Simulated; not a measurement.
## MgSe under a change: x(O) = 0.25, 8 atoms, Pm-3m

Base system: MgSe in the rock salt structure (space group Fm-3m, No. 225; a = 5.472 Å).

The other end (x = 1) is MgO in the rock salt structure (space group Fm-3m, No. 225): 9.29 Å³/atom, gap 5.68 eV.

It is then changed as follows: a fraction x = 0.25 of the Se sites is given to O, ordered in a cell of 8 atoms (symmetry Pm-3m) and relaxed within that symmetry. It fixes every atom's position, so only the cell length could change: the Mg atoms could not move towards O, and the mixing energy, gap and bowing below hold for this constrained structure.

Computed with DFT with r2SCAN, PAW potentials and a 500 eV plane-wave cutoff, scalar-relativistic without spin-orbit coupling. Γ-centred 6×6×6 mesh, Fermi–Dirac width 0.05 eV, for the changed cell.

The volume per atom falls by 2.367 Å³ to 18.12 Å³ and the shortest interatomic distance falls by 0.110 Å (2.736 Å → 2.626 Å). The band gap decreases by 0.344 eV, from 2.48 eV to 2.13 eV and the gap character (in this cell's own zone, which can be folded) amounts to direct at Γ. The electron mass goes from 0.48 mₑ along k, 0.25 mₑ across (at X) to 0.30 mₑ (at Γ) and the hole mass (degenerate bands, along [100]) goes from 0.20, 0.79, 0.79 mₑ (at Γ) to 0.26, 1.1, 1.1 mₑ (at Γ). The mixing energy is +0.366 eV/atom and the bowing parameter b of this ordering, from Eg = [1−x] Eg[0] + x Eg[1] − b x [1−x], comes out as 6.1 eV. The mean first-shell distances comes out as Se–Mg 2.626 Å (end compound 2.736 Å), O–Mg 2.626 Å (end compound 2.102 Å).

Cost of the whole job for the changed cell (relaxation, final SCF and bands): very roughly 2.5 core-minutes.

These are small ordered cells, not random alloys; other orderings at the same x differ. Masses are band curvatures over ±0.01 Å⁻¹ around the edge. Along k means along the line from Γ to the band edge. Whether these cells are dynamically stable was not tested. Labels are those of the standard path for the cell's own space group.
